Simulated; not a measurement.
Starting structure for Ag on monolayer 1H WS2, one in a 3x3 cell, started at the site 'over W at depth 1.6 Å'.

Host crystal: monolayer 1H WS2, with a band gap (PBE, scalar-relativistic without spin-orbit coupling).

```xyz
28
Lattice="9.5622 0.0000 0.0000 -4.7811 8.2811 0.0000 0.0000 0.0000 22.5000" Properties=species:S:1:pos:R:3 pbc="T T T"
W      0.0000     1.8402    11.2500
W     -1.5937     4.6006    11.2500
W     -3.1874     7.3610    11.2500
W      3.1874     1.8402    11.2500
W      1.5937     4.6006    11.2500
W      0.0000     7.3610    11.2500
W      6.3748     1.8402    11.2500
W      4.7811     4.6006    11.2500
W      3.1874     7.3610    11.2500
S      1.5937     0.9201    12.8212
S      0.0000     3.6805    12.8212
S     -1.5937     6.4409    12.8212
S      4.7811     0.9201    12.8212
S      3.1874     3.6805    12.8212
S      1.5937     6.4409    12.8212
S      7.9685     0.9201    12.8212
S      6.3748     3.6805    12.8212
S      4.7811     6.4409    12.8212
S      1.5937     0.9201     9.6788
S      0.0000     3.6805     9.6788
S     -1.5937     6.4409     9.6788
S      4.7811     0.9201     9.6788
S      3.1874     3.6805     9.6788
S      1.5937     6.4409     9.6788
S      7.9685     0.9201     9.6788
S      6.3748     3.6805     9.6788
S      4.7811     6.4409     9.6788
Ag     0.0000     1.8402    14.6212
```

The numbers are results of PBE (plane waves to 420 eV, PAW), not measurements.

Set-up: 28 atoms; mesh 2x2x1; 0.01 eV smearing; dipole correction on; 1 atoms held, the rest relaxed; held to the part of the start's symmetry that mesh and held atoms allow; spin-polarised, no spin-orbit, no U, no dispersion correction. Held atoms (counted from 1): 5.

**Question.** Which atoms move most when this structure relaxes, how far, and what energy is gained?

**Answer.** the energy falls by 0.14 eV. The run ends with a moment of 0.5 μB a cell, a value that depends on the mesh. At the end it is bonded to 3 S. In PBE this state lies 0.06 eV over the lowest of the starts that converged ('bridge S-S (span 3.2 Å)'). Moves over a fifth of the largest (Å, atoms counted from 1):

```json
[
 {"atom": "Ag28", "Δx": "0.00", "Δy": "0.00", "Δz": "0.36"}
]
```

Path of the relaxation:

| step | E − E_final (eV) | largest force component (eV/Å) |
|---|---|---|
| 1 | 0.141 | 0.914 |
| 2 | 0.052 | 0.408 |
| 3 | 0.008 | 0.187 |
| 4 | 0.001 | 0.188 |
| 5 | 0.000 | 0.019 |
| 6 | 0.000 | 0.018 |
